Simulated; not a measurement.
Step by step: formation energy of Al4SiO8 (P1) from the elements

This concerns the formation energy of Al4SiO8 (P1) from the elements. Reaction: Si (diamond) + 4 Al (fcc) + 4 O2 (gas) → Al4SiO8 (P1). Negative: the products are lower in energy. The value is per atom of the solid.

Al4SiO8 (P1), 52 atoms in the cell; this is a structure built by hand that this text hasn't matched to a measured one. Conventional cell: a = 7.881 Å, b = 7.884 Å, c = 7.992 Å, α = 89.25°, β = 87.59°, γ = 89.08°.

Method: PAW, neutral cells at 0 K with nuclei at rest, on structures from PBE. The program runs with its default PAW set. Larger cells are relaxed from a start prepared with the learned potential CHGNet, on a coarser mesh till forces fall under 0.03 eV/Å, which some starts already meet. A dispersion term (D3(BJ), or D4 for r2SCAN) was computed beside these levels and is taken off wherever the name lacks it.

Total energies of the cells in eV, at zero smearing width. They compare only within one column; the weights balance every element.

```tsv
cell	atoms	weight	PBE
Al4SiO8 (P1)	52	+1	-29367.70404
Si (diamond)	2	−2	-1271.61962
Al (fcc)	1	−16	-537.50370
O2 (gas)	2	−16	-1129.93688
```

PBE: (-29367.70404) − 2 × (-1271.61962) − 16 × (-537.50370) − 16 × (-1129.93688) = -145.416 eV; dividing by 52 atoms gives -2.80 eV/atom.

What follows from the PBE value: A formula unit of Al4SiO8 has 13 atoms, so it forms with -2.7965 × 13 = -36.355 eV, or -3507.7 kJ/mol at 96.485 kJ/mol per eV.
